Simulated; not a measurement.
Output of an unnamed-code run (abridged):

```
WARN dft: RAYON_NUM_THREADS=1 ignored (pool sized by the plan → 1); use --threads N
Pseudopotentials: kind: paw
Pseudopotential: Zn, paw, valence charge 12
Pseudopotential: Cu, paw, valence charge 19
Pseudopotential: Sn, paw, valence charge 14
Pseudopotential: S, paw, valence charge 6
Crystal: 8 atoms, lattice volume = 167.594 Å³
Basis set: ecut = 420 eV, 3243 PW (Γ), exchange–correlation on 96×96×96 points (8 copies of the dense FFT grid, shifted against one another)
Bands: 53, of which v1, the nominal top of the filled ones, is band 44 counted from 1 (43 counted from 0)
Symmetry: 4 space group operations
Space group: I-4 (ITA 82), of the structure as read, at distance tolerance 5.5e-5 Å
k-points: 21 of 125 (time reversal used)
PAW frozen core: Zn, regenerated for the run's functional, and the local potential with it
PAW frozen core: Cu, regenerated for the run's functional, and the local potential with it
PAW frozen core: Sn, regenerated for the run's functional, and the local potential with it
PAW frozen core: S, regenerated for the run's functional, and the local potential with it
Initial density: superposition of atomic densities (chi_scale 0.1, normalization cell, long waves kept (reshape's long-wave potential 0.01 eV rms))
Initial wavefunctions: pseudopotential atomic-orbital guess
Eigensolver: davidson
Functional: x = revpbe(κ = 1.245, μ = 0.2195149727645171), c = pbe(β = 0.06672455060314922)
SCF iter   1: F=—  HF=-26233.248910 eV  |F-HF|=—  |Δ(HF+E_count)|=         —  Δρ=3.68e-2  dr2=1.97e0  ethr=3.10e-3  ⟨swp⟩=7.8  Hψ=4623  notcnv=0
all-band conjugate gradients solve this SCF's bands
preconditioner: auto → Kerker (q_TF=auto, 2.451 Å⁻¹)
SCF iter   2: F=—  HF=-26233.033149 eV  |F-HF|=—  |Δ(HF+E_count)|=   2.16e-1  S|Δr|=    0.00e0  Δρ=1.94e-2  dr2=7.65e-1  ethr=2.24e-3  ⟨swp⟩=2.0  Hψ=1463  notcnv=0  defer=4
SCF iter   3: F=—  HF=-26233.016883 eV  |F-HF|=—  |Δ(HF+E_count)|=   1.63e-2  S|Δr|=    0.00e0  Δρ=1.47e-2  dr2=2.58e-1  ethr=8.69e-4  ⟨swp⟩=2.0  Hψ=1952  notcnv=0  defer=6
SCF iter   4: F=—  HF=-26232.913210 eV  |F-HF|=—  |Δ(HF+E_count)|=   1.04e-1  S|Δr|=    0.00e0  Δρ=4.19e-3  dr2=2.61e-2  ethr=2.94e-4  ⟨swp⟩=2.0  Hψ=1696  notcnv=0  defer=70
SCF iter   5: F=—  HF=-26232.925038 eV  |F-HF|=—  |Δ(HF+E_count)|=   1.18e-2  S|Δr|=    0.00e0  Δρ=1.81e-3  dr2=1.01e-2  ethr=2.96e-5  ⟨swp⟩=2.0  Hψ=1811  notcnv=0  defer=70
SCF iter   6: F=—  HF=-26232.929918 eV  |F-HF|=—  |Δ(HF+E_count)|=   4.88e-3  S|Δr|=    0.00e0  Δρ=1.75e-3  dr2=2.59e-3  ethr=1.15e-5  ⟨swp⟩=2.0  Hψ=1614  notcnv=0  defer=70
SCF iter   7: F=—  HF=-26232.930364 eV  |F-HF|=—  |Δ(HF+E_count)|=   4.45e-4  S|Δr|=    0.00e0  Δρ=4.15e-4  dr2=3.77e-4  ethr=2.95e-6  ⟨swp⟩=2.0  Hψ=1966  notcnv=0  defer=70
SCF iter   8: F=—  HF=-26232.930759 eV  |F-HF|=—  |Δ(HF+E_count)|=   3.96e-4  S|Δr|=    0.00e0  Δρ=1.59e-4  dr2=4.38e-5  ethr=4.28e-7  ⟨swp⟩=2.0  Hψ=1694  notcnv=0  defer=70
SCF iter   9: F=—  HF=-26232.930873 eV  |F-HF|=—  |Δ(HF+E_count)|=   1.14e-4  S|Δr|=    0.00e0  Δρ=7.76e-5  dr2=9.94e-6  ethr=4.97e-8  ⟨swp⟩=2.0  Hψ=1696  notcnv=0  defer=70
SCF iter  10: F=—  HF=-26232.930886 eV  |F-HF|=—  |Δ(HF+E_count)|=   1.28e-5  S|Δr|=    0.00e0  Δρ=5.65e-5  dr2=3.75e-6  ethr=1.13e-8  ⟨swp⟩=2.0  Hψ=1970  notcnv=0  defer=70
SCF iter  11: F=—  HF=-26232.930887 eV  |F-HF|=—  |Δ(HF+E_count)|=   6.45e-7  S|Δr|=    0.00e0  Δρ=9.35e-6  dr2=2.31e-7  ethr=4.26e-9  ⟨swp⟩=2.0  Hψ=1904  notcnv=0  defer=70
SCF iter  12: F=-26232.930887 eV  HF=-26232.930887 eV  |F-HF|=7.28e-11  |Δ(HF+E_count)|=   1.30e-7  S|Δr|=    0.00e0  Δρ=3.62e-6  dr2=2.41e-8  ethr=1.14e-10  ⟨swp⟩=13.4  Hψ=5785  notcnv=0
SCF 1 converged in 12 iterations: F = -26232.930887 eV  dr2 = 2.41e-8
SCF converged after 12 iterations
Stability not checked (fill_not_monotonic)
Free energy (F): -26232.930887 eV
Harris-Foulkes:  -26232.930887 eV  (|F-HF|=7.28e-11)
Internal energy: -26232.955309 eV  (E = F + TS)
E sigma→0 (E₀):  -26232.936992 eV
Entropy (-TS):   0.024422 eV (3.053 meV/atom)
Fermi energy:    7.515819 eV
Step filling:    the computed levels leave a gap of 0.0466 eV = 0.2 smearing widths
--- Per-component energies (eV) ---
  E_band       = -1138.322771
  E_kinetic    = 1252.824978
  E_local      = -16485.432400  (includes V_loc(G=0)·N_el)
  E_nonlocal   = 2895.968086
  E_hartree    = 7055.306833
  E_xc         = -693.627741
  E_vxc        = -632.874874  (∫ρ·V_xc dr)
  E_paw        = -12368.329127  (= ΣΔE_a)
  E_vpaw       = -2279.427107  (= ΣTr[D̂ρ^β])
  E_aug_tail   = 0.001957  (compensation charges beyond the density's cutoff)
  E_ewald      = -7889.460051
  E_core_change = -0.207845  (= ΣΔE_core)
  E_smearing   = 0.024422  (= −TS)
  E_closure    = -0.000000  (closes the sum)
  Σ components = -26232.930887   (vs F -26232.930887, Δ=0.00e0)
--- Forces (eV/Å), atoms counted from 1 ---
  atom   1  Zn     0.00000000     0.00000000     0.00000000
  atom   2  Cu     0.00000000     0.00000000     0.00000000
  atom   3  Cu     0.00000000     0.00000000     0.00000000
  atom   4  Sn     0.00000000     0.00000000     0.00000000
  atom   5  S      0.00759400    -0.02156909     0.00563572
  atom   6  S     -0.02156909    -0.00759400    -0.00563572
  atom   7  S     -0.00759400     0.02156909     0.00563572
  atom   8  S      0.02156909     0.00759400    -0.00563572
  max |Σ_I F_I| component: 6.25e-17 eV/Å
--- Stress (GPa, compression-positive) ---
        0.131278      -0.000000      -0.000000
        0.000000       0.131278       0.000000
       -0.000000       0.000000       0.089516
  P = ⅓ Tr σ = 0.1174 GPa (1.174 kbar)
  The stress holds the Pulay correction. Without it, at fixed plane waves, as pw.x and ABINIT print it: P = 0.0542 GPa
--- Band table (eV; the first three rows and the last of 21) ---
  k-point 0: bands = ["-104.0907", "-104.0675", "-61.4883", "-61.4236", "-61.4236", "-61.4061", "-61.4061", "-61.3842", "-14.7522", "-14.7479", "-14.7479", "-14.6878", "-14.6822", "-6.7158", "-5.3679", "-5.3542", "-5.3542", "-0.3253", "0.5073", [...]
  k-point 1: bands = ["-104.0907", "-104.0676", "-61.4884", "-61.4236", "-61.4236", "-61.4061", "-61.4061", "-61.3842", "-14.7524", "-14.7480", "-14.7479", "-14.6876", "-14.6821", "-6.5259", "-5.5107", "-5.4493", "-5.3700", "-0.2544", "0.5159", [...]
  k-point 2: bands = ["-104.0907", "-104.0676", "-61.4883", "-61.4236", "-61.4236", "-61.4061", "-61.4061", "-61.3842", "-14.7529", "-14.7483", "-14.7480", "-14.6871", "-14.6819", "-6.1101", "-5.7013", "-5.5937", "-5.5026", "-0.3427", "0.4961", [...]
  k-point 20: bands = ["-104.0907", "-104.0676", "-61.4883", "-61.4236", "-61.4236", "-61.4061", "-61.4061", "-61.3842", "-14.7524", "-14.7478", "-14.7477", "-14.6877", "-14.6821", "-6.2017", "-5.9125", "-5.5085", "-5.3623", "-0.3487", "0.4749", [...]
```

The structure:

```
CELL_PARAMETERS angstrom
     -2.75654     2.75654     5.51402
      2.75654    -2.75654     5.51402
      2.75654     2.75654    -5.51402
ATOMIC_POSITIONS crystal
  Zn 0.75000 0.25000 0.50000
  Cu 0.00000 0.00000 0.00000
  Cu 0.25000 0.75000 0.50000
  Sn 0.50000 0.50000 0.00000
  S  0.36432 0.37124 0.47758
  S  0.62876 0.10634 0.99308
  S  0.89366 0.88674 0.52242
  S  0.11326 0.63568 0.00692
```

Task: What input produced this log?

Result: Other spellings and defaults could give the same log, and not every line can be read from it. The input that was run (DFT, revPBE, plane waves, PAW files made with PBE):

Unnamed-code input:
```yaml
# ZnCu2SnS4
crystal:
  lattice:
    - [-2.756543, 2.756543, 5.514023]
    - [2.756543, -2.756543, 5.514023]
    - [2.756543, 2.756543, -5.514023]
  atoms:
    - { symbol: Zn, position: [0.750000, 0.250000, 0.500000] }
    - { symbol: Cu, position: [0.000000, 0.000000, 0.000000] }
    - { symbol: Cu, position: [0.250000, 0.750000, 0.500000] }
    - { symbol: Sn, position: [0.500000, 0.500000, 0.000000] }
    - { symbol: S, position: [0.364320, 0.371240, 0.477580] }
    - { symbol: S, position: [0.628760, 0.106340, 0.993080] }
    - { symbol: S, position: [0.893660, 0.886740, 0.522420] }
    - { symbol: S, position: [0.113260, 0.635680, 0.006920] }
basis:
  ecutwfc: 420.0
kpoints:
  mp_grid: { grid: [5, 5, 5] }
hamiltonian:
  xc: revpbe
  pseudopotentials: { paw: { folder: ./paw }, kind: paw }
scf:
  occupations: { method: methfessel_paxton, width: 0.272 }
output:
  forces: true
  eigenvalues: true
  stress: true
```

The starting cell comes from a database of computed structures (which also holds hypothetical and non-ambient phases and stackings), without a prior relaxation at this level. Its lattice was rescaled by a random factor within 2.5 % of one. Spin polarisation is off. The unnamed code's pressure includes its estimate of the finite-basis (Pulay) stress. The run gives no clean gap (levels at the Fermi energy touch, overlap or are partly filled at this smearing), which alone does not show that the compound is a metal.

The unnamed code is a quantum-chemistry and plane-wave program.
